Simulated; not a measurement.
**Mg2Si: pressure series**

The reference is Mg2Si (space group Fm-3m, No. 225; a = 6.338 Å).

Cell and atoms are relaxed at each pressure.

All numbers come from r2SCAN/PAW, scalar-relativistic without spin-orbit coupling.

| P (GPa) | V (Å³/atom) |
|---|---|
| -2.01 | 22.020 |
| -1.01 | 21.601 |
| 0.89 | 20.903 |
| 2.09 | 20.516 |
| 4.50 | 19.828 |
| 9.00 | 18.784 |
| 15.00 | 17.705 |
| 22.50 | 16.665 |

A third-order Birch–Murnaghan fit to these points gives V₀ = 21.22 Å³/atom, B₀ = 58 GPa and B₀′ = 3.9. At pressure 22.5 GPa the volume is 78.5 % of V₀.

Between the base and pressure 4.5 GPa the gap moves from 0.45 eV to 0.37 eV, a mean slope of -18 meV/GPa.

Load acts through the strain it causes; cell and atoms are relaxed under it. No phonon test of stability was made. Competing high-pressure phases were not computed.
